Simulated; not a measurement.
The reference is MgB2 (space group P6/mmm, No. 191; a = 3.0743 Å, c = 3.5275 Å).

The other end (x = 1) is MgBe$_{2}$ (space group P6/mmm, No. 191; a hypothetical phase, not in the database extracts checked): 12.70 Å³/atom, gap zero; this end may not be an ambient phase.

Level of theory: Kohn–Sham DFT with the PBE functional, run with PAW and 420 eV plane waves, no SOC.

Before the change:

```
Quantity          Result
---------------  -------
Volume per atom  9.62 Å³
```

It is then changed as follows: Be replaces 25.0 % of the B, ordered in a cell of 12 atoms (starting symmetry Cmcm) and fully relaxed.

Starting cell:

```yaml
crystal:
  lattice:
    - [-3.15397, 0.00000, 0.00000]
    - [0.00000, -5.46283, 3.61896]
    - [0.00000, 5.46283, 3.61896]
  atoms:
    - { symbol: Mg, position: [0.00000, 0.00000, 0.00000] }
    - { symbol: Mg, position: [0.50000, 0.75000, 0.25000] }
    - { symbol: Mg, position: [0.00000, 0.50000, 0.50000] }
    - { symbol: Mg, position: [0.50000, 0.25000, 0.75000] }
    - { symbol: B, position: [0.50000, 0.16667, 0.33333] }
    - { symbol: Be, position: [0.00000, 0.91667, 0.58333] }
    - { symbol: B, position: [0.50000, 0.66667, 0.83333] }
    - { symbol: B, position: [0.00000, 0.41667, 0.08333] }
    - { symbol: B, position: [0.00000, 0.08333, 0.41667] }
    - { symbol: B, position: [0.50000, 0.83333, 0.66667] }
    - { symbol: B, position: [0.00000, 0.58333, 0.91667] }
    - { symbol: Be, position: [0.50000, 0.33333, 0.16667] }
```

### Question
How does this affect the volume per atom and mixing energy?

### Answer
The volume per atom goes up by 0.93 Å³ to 10.55 Å³; the mixing energy is +0.08 eV/atom (to 0.01 eV only: unlike meshes or grids) (against an end that may be hypothetical).

Each cell is one ordered arrangement of few atoms, which overstates ordering effects compared with a random alloy. Stability against distortions was not tested. All final runs are without spin polarisation. MgBe2 changed shape or symmetry markedly on relaxing and may have left the parent's structure type.
